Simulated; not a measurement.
Input and output of a self-consistent single point for AgBr (Fm-3m, 2 atoms in the cell) (unnamed code).

Computed with LDA (PW92), PAW files made with PBE (plane waves; the unnamed code).

```
CELL_PARAMETERS angstrom
      0.00000     2.91965     2.91965
      2.91965     0.00000     2.91965
      2.91965     2.91965     0.00000
ATOMIC_POSITIONS crystal
  Ag 0.00000 0.00000 0.00000
  Br 0.50000 0.50000 0.50000
```

Reference input (self-consistent single point, DFT, PBE, plane waves, PAW files): kpoints.mp_grid.grid = 8 8 8; hamiltonian.xc = pbe; hamiltonian.pseudopotentials = {kind: paw} (the program's default PAW files); scf.occupations.method = fixed. This run's input differs from it in these lines:

Unnamed-code input:
```diff
@@ -12,3 +12,3 @@
 hamiltonian:
-  xc: pbe
+  xc: lda
   pseudopotentials: { paw: { folder: ./paw }, kind: paw }
```

Output (repeated stretches shortened):

```
SCF iter   1: F=—  HF=-10152.735081 eV  |F-HF|=—  |Δ(HF+E_count)|=         —  Δρ=3.84e-2  dr2=1.06e0  ethr=3.10e-3  ⟨swp⟩=4.2  Hψ=1900  notcnv=0  defer=17
all-band conjugate gradients solve this SCF's bands
preconditioner: auto → none
SCF iter   2: F=—  HF=-10152.481090 eV  |F-HF|=—  |Δ(HF+E_count)|=   2.54e-1  Δρ=2.57e-2  dr2=3.05e-1  ethr=3.10e-3  ⟨swp⟩=3.7  Hψ=1222  notcnv=0  defer=39
SCF iter   3: F=—  HF=-10152.395274 eV  |F-HF|=—  |Δ(HF+E_count)|=   8.58e-2  Δρ=4.22e-3  dr2=2.54e-3  ethr=1.17e-3  ⟨swp⟩=2.1  Hψ=954  notcnv=0  defer=53
   [... lines left out ...]
SCF iter   5: F=—  HF=-10152.397505 eV  |F-HF|=—  |Δ(HF+E_count)|=   1.02e-4  Δρ=2.16e-4  dr2=3.26e-5  ethr=3.27e-6  ⟨swp⟩=2.0  Hψ=901  notcnv=0  defer=56
SCF iter   6: F=—  HF=-10152.397516 eV  |F-HF|=—  |Δ(HF+E_count)|=   1.12e-5  Δρ=1.07e-4  dr2=6.83e-6  ethr=1.25e-7  ⟨swp⟩=2.0  Hψ=721  notcnv=0  defer=1
SCF iter   7: F=—  HF=-10152.397514 eV  |F-HF|=—  |Δ(HF+E_count)|=   1.97e-6  Δρ=2.38e-5  dr2=3.42e-7  ethr=2.63e-8  ⟨swp⟩=2.3  Hψ=724  notcnv=0  defer=1
SCF iter   8: F=-10152.397514 eV  HF=-10152.397514 eV  |F-HF|=5.09e-9  |Δ(HF+E_count)|=   1.07e-7  Δρ=3.28e-6  dr2=5.56e-9  ethr=3.85e-10  ⟨swp⟩=6.6  Hψ=2288  notcnv=0
SCF 1 converged in 8 iterations: F = -10152.397514 eV  dr2 = 5.56e-9
Free energy (F): -10152.397514 eV
Internal energy: -10152.397514 eV  (E = F + TS)
E sigma→0 (E₀):  -10152.397514 eV
Fermi energy:    7.009796 eV
--- Forces (eV/Å), atoms counted from 1 ---
  atom   1  Ag    -0.00000000     0.00000000    -0.00000000
  atom   2  Br     0.00000000    -0.00000000     0.00000000
--- Stress (GPa, compression-positive) ---
       -5.949402      -0.000000      -0.000000
       -0.000000      -5.949402      -0.000000
       -0.000000       0.000000      -5.949402
  P = ⅓ Tr σ = -5.9494 GPa (-59.494 kbar)
  The stress holds the Pulay correction. Without it, at fixed plane waves, as pw.x and ABINIT print it: P = -5.9799 GPa
```

The run converged in 8 iterations. Against the reference run the pressure goes from 0.05 to -5.95 GPa and the gap on the mesh goes from 0.687 to 0.392 eV.

The starting cell comes from a database of computed structures (which also holds hypothetical and non-ambient phases and stackings), without a prior relaxation at this level. Its lattice was rescaled by a random factor within 2.5 % of one. With a pressure of about -6 GPa the cell is away from its equilibrium volume at this level. The unnamed code's pressure includes its estimate of the finite-basis (Pulay) stress.
